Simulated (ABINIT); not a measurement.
Worked example: self-consistent single point of BN (F-43m, 2 atoms in the cell) in ABINIT.

Method of the run: PBE, norm-conserving pseudopotentials (PseudoDojo nc-sr-05 PBE standard) (plane waves; ABINIT).

The change in words: lattice scaled by 0.98. Reference geometry:
```xyz
2
Lattice="0.0000 1.8075 1.8075 1.8075 0.0000 1.8075 1.8075 1.8075 0.0000" Properties=species:S:1:pos:R:3 pbc="T T T"
B      0.0000     0.0000     0.0000
N      0.9038     0.9038     0.9038
```

Reference input (self-consistent single point, DFT, PBE, plane waves, norm-conserving pseudopotentials (PseudoDojo nc-sr-05 PBE standard)): pseudos = [B.upf, N.upf]; ecut = 42 Ha; occopt = 3; tsmear = 0.01 eV; ngkpt = 11 11 11; nshiftk = 1; shiftk = 0 0 0; potentials = PseudoDojo nc-sr-05 PBE standard; nband = 9; kptopt = 1; nstep = 100; tolvrs = 1e-12. This run's input differs from it in these lines:

```diff
@@ -3,3 +3,3 @@
 pseudos "B.upf, N.upf"
-acell 4.8305009387 4.8305009387 4.8305009387
+acell 4.7338909199 4.7338909199 4.7338909199
 rprim
```

Output (repeated stretches shortened):

```
--- !BeginCycle
solver: {iscf: 7, nstep: 100, nline: 4, wfoptalg: 0, }
tolerances: {tolvrs: 1.00E-12, }
...

     iter   Etot(hartree)      deltaE(h)  residm     vres2
 ETOT  1  -13.350656702057    -1.335E+01 1.679E-01 1.544E+02
 ETOT  2  -13.373628648491    -2.297E-02 8.752E-03 1.044E+02
 ETOT  3  -13.400225423609    -2.660E-02 2.966E-03 2.133E-01
 ETOT  4  -13.400268944908    -4.352E-05 3.659E-03 1.990E-03
 ETOT  5  -13.400269134954    -1.900E-07 7.557E-04 3.562E-05
 ETOT  6  -13.400269139755    -4.801E-09 8.490E-04 2.611E-07
 ETOT  7  -13.400269139800    -4.529E-11 6.459E-04 1.618E-09
 ETOT  8  -13.400269139800     3.375E-14 6.841E-04 3.610E-11
 ETOT  9  -13.400269139800     3.144E-13 4.417E-04 4.963E-13
 At SCF step    9       vres2   =  4.96E-13 < tolvrs=  1.00E-12 =>converged.

 Cartesian components of stress tensor (hartree/bohr^3)
  sigma(1 1)= -9.67268468E-04  sigma(3 2)=  0.00000000E+00
  sigma(2 2)= -9.67268468E-04  sigma(3 1)=  0.00000000E+00
  sigma(3 3)= -9.67268468E-04  sigma(2 1)=  0.00000000E+00

 ----iterations are completed or convergence reached----

 reduced coordinates (array xred) for    2 atoms
       0.000000000000      0.000000000000      0.000000000000
       0.250000000000      0.250000000000      0.250000000000
 cartesian forces (eV/Angstrom) at end:
    1     -0.00000000000000    -0.00000000000000    -0.00000000000000
    2     -0.00000000000000    -0.00000000000000    -0.00000000000000
 frms,max,avg= 0.0000000E+00 0.0000000E+00   0.000E+00  0.000E+00  0.000E+00 e/A
   [... lines left out ...]
 Fermi (or HOMO) energy (hartree) =   0.42361   Average Vxc (hartree)=  -0.48577
 Fermi (or HOMO) energy (eV) =  11.52702   Average Vxc (eV)= -13.21857
   [... lines left out ...]
total_energy        : -1.34002691398001E+01
total_energy_eV     : -3.64639867390412E+02
band_energy         :  2.51177164229983E-01
...

-Cartesian components of stress tensor (GPa)         [Pressure=  2.8458E+01 GPa]
- sigma(1 1)= -2.84580161E+01  sigma(3 2)=  0.00000000E+00
- sigma(2 2)= -2.84580161E+01  sigma(3 1)=  0.00000000E+00
- sigma(3 3)= -2.84580161E+01  sigma(2 1)=  0.00000000E+00

 Calculation completed.
```

The run converged in 9 iterations. Against the reference run the free energy goes up by 32.5 meV/atom, the pressure goes from 2.67 to 28.46 GPa and the gap on the mesh goes from 4.637 to 4.719 eV.

The starting cell has typed, rounded lattice constants, without a prior relaxation at this level. For this run, on top of that: lattice scaled by 0.98. With a pressure of about 28 GPa the cell is away from its equilibrium volume at this level.
